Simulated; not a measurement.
Functionals compared on the (10-11) surface of WC-type WN in its 1x1 cell (cut with top plane N, bottom plane W), outermost plane spacing 0.31 Å in the ideal cut, in the program (plane waves, PAW). The structure was relaxed with PBE; the other rows are single points on it, each with its references at the same level. Cutoff 420 eV. The surface energy is the mean of two unlike faces.

Model: 12-atom slab, N6W6, 9.8 Å thick at the start (thin: gaps and levels are the slab's own), 14x10x1 mesh, Fermi-Dirac 0.1 eV, dipole correction, all atoms relaxed; held to the part of the start's symmetry that mesh and held atoms allow; no spin, no spin-orbit, no U. These notes are the PBE run's.

```json
[
 {"functional": "PBE", "surface energy (J/m²)": "1.42", "work function of the top face (eV)": "4.47", "rough cost of the single point": "–"},
 {"functional": "LDA", "surface energy (J/m²)": "[?]", "work function of the top face (eV)": "[?]", "rough cost of the single point": "very roughly 2.4 core-minutes"},
 {"functional": "PBEsol", "surface energy (J/m²)": "1.83", "work function of the top face (eV)": "4.56", "rough cost of the single point": "around 2.7 core-minutes (rough)"},
 {"functional": "RPBE", "surface energy (J/m²)": "1.16", "work function of the top face (eV)": "4.31", "rough cost of the single point": "very roughly 2.7 core-minutes"}
]
```

Some entries are withheld; supply them.


- LDA, surface energy (J/m²): 2.04
- LDA, work function of the top face (eV): 4.82

The program is a code for electronic structure.
